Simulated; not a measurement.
CdTe, response to strain

The parent structure is CdTe in the zinc blende structure (space group F-43m, No. 216; a = 6.558 Å). Axes: x, y, z lie along the cube axes.

Strains are applied to the cell and any free atomic positions relax; under biaxial strain the out-of-plane vector relaxes too.

All numbers come from r2SCAN (PAW, without spin-orbit coupling).

| case | electron mass | shortest interatomic distance |
|---|---|---|
| base | 0.090 mₑ (at Γ) | 284.0 pm |
| biaxial strain −2.50 %, plane normal [111], relaxed out of plane | 0.086 mₑ out of plane, 0.098 mₑ in plane (at Γ) | 280.9 pm |
| biaxial strain −2.08 %, plane normal [111], relaxed out of plane | 0.087 mₑ out of plane, 0.097 mₑ in plane (at Γ) | 281.4 pm |
| biaxial strain −1.67 %, plane normal [111], relaxed out of plane | [?] | 281.8 pm |
| biaxial strain −1.25 %, plane normal [111], relaxed out of plane | [?] | 282.3 pm |
| biaxial strain −0.83 %, plane normal [111], relaxed out of plane | 0.091 mₑ (at Γ) | 282.9 pm |
| biaxial strain −0.42 %, plane normal [111], relaxed out of plane | 0.091 mₑ (at Γ) | 283.4 pm |

### Question
Some entries are withheld; estimate them.

### Answer

- biaxial strain −1.67 %, plane normal [111], relaxed out of plane, electron mass: 0.088 mₑ out of plane, 0.095 mₑ in plane (at Γ)
- biaxial strain −1.25 %, plane normal [111], relaxed out of plane, electron mass: 0.088 mₑ out of plane, 0.094 mₑ in plane (at Γ)

With Te present, leaving out spin-orbit coupling can change the band edges. The levels and masses belong to the bands next to the band gap. Effective masses come from finite differences of ±0.01 Å⁻¹. Where a strained case has a single mass, the in-plane and out-of-plane masses differ only slightly and aren't listed apart; the strain still makes them unequal. No phonon test of stability was made.
